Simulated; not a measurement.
A self-consistent single point of a (001) slab of CaB6 (cut from a parent of space group no. 221; 14 atoms in the cell) with the unnamed code.

Method: PBE, PAW files (plane waves; the unnamed code).

The change in words: lattice scaled in the plane by 0.985. Reference geometry:
```yaml
crystal:
  lattice:
    - [4.23528, 0.00000, 0.00000]
    - [0.00000, 4.23528, 0.00000]
    - [0.00000, 0.00000, 23.44220]
  atoms:
    - { symbol: Ca, position: [0.00000, 0.00000, 0.48220] }
    - { symbol: Ca, position: [0.00000, 0.00000, 0.65873] }
    - { symbol: B, position: [0.20168, 0.50000, 0.39393] }
    - { symbol: B, position: [0.79832, 0.50000, 0.39393] }
    - { symbol: B, position: [0.50000, 0.20168, 0.39393] }
    - { symbol: B, position: [0.50000, 0.79832, 0.39393] }
    - { symbol: B, position: [0.50000, 0.50000, 0.34126] }
    - { symbol: B, position: [0.50000, 0.50000, 0.44659] }
    - { symbol: B, position: [0.20168, 0.50000, 0.57047] }
    - { symbol: B, position: [0.79832, 0.50000, 0.57047] }
    - { symbol: B, position: [0.50000, 0.20168, 0.57047] }
    - { symbol: B, position: [0.50000, 0.79832, 0.57047] }
    - { symbol: B, position: [0.50000, 0.50000, 0.51780] }
    - { symbol: B, position: [0.50000, 0.50000, 0.62313] }
```

Reference input (self-consistent single point, DFT, PBE, plane waves, PAW files): basis.ecutwfc = 420 eV; kpoints.mp_grid.grid = 10 10 1; hamiltonian.xc = pbe; hamiltonian.pseudopotentials = {kind: paw} (the program's default PAW files); scf.occupations.method = methfessel_paxton; scf.occupations.width = 0.05 eV. This run's input differs from it in these lines:

```diff
@@ -2,4 +2,4 @@
   lattice:
-    - [4.23527900, 0.00000000, 0.00000000]
-    - [0.00000000, 4.23527900, 0.00000000]
+    - [4.17175000, 0.00000000, 0.00000000]
+    - [0.00000000, 4.17175000, 0.00000000]
     - [0.00000000, 0.00000000, 23.44220000]
```

Output (repeated stretches shortened):

```
SCF iter   1: F=—  HF=-5518.188408 eV  |F-HF|=—  |Δ(HF+E_count)|=         —  Δρ=5.74e-2  dr2=4.23e1  ethr=3.10e-3  ⟨swp⟩=12.1  Hψ=6374  notcnv=0  defer=39
all-band conjugate gradients solve this SCF's bands
preconditioner: auto → Resta (q_TF=auto, 1.960 Å⁻¹)
SCF iter   2: F=—  HF=-5507.094319 eV  |F-HF|=—  |Δ(HF+E_count)|=    1.11e1  S|Δr|=    0.00e0  Δρ=3.90e-2  dr2=5.64e1  ethr=3.10e-3  ⟨swp⟩=6.0  Hψ=2434  notcnv=0  defer=180
   [... lines left out ...]
SCF iter  12: F=—  HF=-5504.667403 eV  |F-HF|=—  |Δ(HF+E_count)|=   8.81e-5  S|Δr|=    0.00e0  Δρ=1.23e-5  dr2=1.62e-6  ethr=2.54e-8  ⟨swp⟩=2.0  Hψ=1173  notcnv=0  defer=176
SCF iter  13: F=—  HF=-5504.667403 eV  |F-HF|=—  |Δ(HF+E_count)|=   1.53e-7  S|Δr|=    0.00e0  Δρ=5.56e-6  dr2=4.43e-7  ethr=2.89e-9  ⟨swp⟩=2.0  Hψ=1033  notcnv=0  defer=176
SCF iter  14: F=-5504.667403 eV  HF=-5504.667403 eV  |F-HF|=2.34e-8  |Δ(HF+E_count)|=   5.82e-9  S|Δr|=    0.00e0  Δρ=1.67e-6  dr2=1.95e-8  ethr=1.79e-10  ⟨swp⟩=25.7  Hψ=8517  notcnv=0
SCF 1 converged in 14 iterations: F = -5504.667403 eV  dr2 = 1.95e-8
Stability not checked (fill_not_monotonic)
Free energy (F): -5504.667403 eV
Internal energy: -5504.667143 eV  (E = F + TS)
E sigma→0 (E₀):  -5504.667338 eV
Entropy (-TS):   -0.000260 eV (-0.019 meV/atom)
Fermi energy:    0.715773 eV
--- Forces (eV/Å), atoms counted from 1 ---
  atom   1  Ca     0.00000000     0.00000000    -0.69823848
  atom   2  Ca     0.00000000     0.00000000    -1.37663294
  atom   3  B     -1.17248606     0.00000000    -0.51115774
  atom   4  B      1.17248606     0.00000000    -0.51115774
   [... lines left out ...]
  atom  14  B      0.00000000     0.00000000     0.98258094
--- Stress (GPa, compression-positive) ---
       -0.338272       0.000000      -0.000000
        0.000000      -0.338272       0.000000
       -0.000000       0.000000      -4.012498
  P = ⅓ Tr σ = -1.5630 GPa (-15.630 kbar)
  The stress holds the Pulay correction. Without it, at fixed plane waves, as pw.x and ABINIT print it: P = -1.6152 GPa
```

The run converged in 14 iterations. Against the reference run the free energy falls by 8.0 meV/atom and the largest force goes from 4.535 to 4.458 eV/Å.

The starting cell comes from a database of computed structures (which also holds hypothetical and non-ambient phases and stackings), without a prior relaxation at this level. The slab is cut from that crystal, and its faces are unrelaxed. Its lattice was rescaled in the plane by a random factor within 2.5 % of one. For this run, on top of that: lattice scaled in the plane by 0.985. Spin polarisation is off, though cut faces can carry moments; on this k-mesh the slab's gap is only about 0.04 eV, less than the smearing width. The two faces of this cut differ, and no dipole correction was used. Forces in this geometry exceed 1 eV/Å.

Keys are those of the unnamed code.
